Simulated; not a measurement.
The starting structures come from a database of crystals and need not be the phases stable at ambient conditions.

Input:

```yaml
crystal:
  lattice:
    - [3.99359, 0.00000, 0.00000]
    - [-1.99680, 3.45855, 0.00000]
    - [0.00000, 0.00000, 6.58611]
  atoms:
    - { symbol: Ga, position: [0.33333, 0.66667, 0.99998] }
    - { symbol: Ga, position: [0.66667, 0.33333, 0.49998] }
    - { symbol: As, position: [0.33333, 0.66667, 0.37402] }
    - { symbol: As, position: [0.66667, 0.33333, 0.87402] }
```

Space group of this cell: P6_3mc, wurtzite. The cell is taken as given.

The numbers are results of r2SCAN (plane waves, PAW), not measurements.

The current runs along the normal of the first two printed vectors; no spin-orbit coupling. Scaled by the factor s: all lengths (ions clamped). Meshes 12×12×6 and 12×12 across the current in all rows.

| s | mean pressure (GPa) | slowest mid-gap decay constant κ (1/Å) |
|---|---|---|
| 0.98 | 5.0 | ? |
| 1.00 | 0.0 | 0.058 |
| 1.02 | -3.7 | 0.035 |

Take the slope of the slowest mid-gap decay constant κ against ln s from the two given rows, extrapolate to s = 0.98, and say what the run there gives.

Slope = (0.035 − 0.058) / ln 1.02 = -1.16 1/Å. The line gives 0.058 + (-1.16) × ln 0.98 = 0.081 1/Å. The run gives 0.080 1/Å, 0.001 1/Å under the line, 6 % of the predicted step.
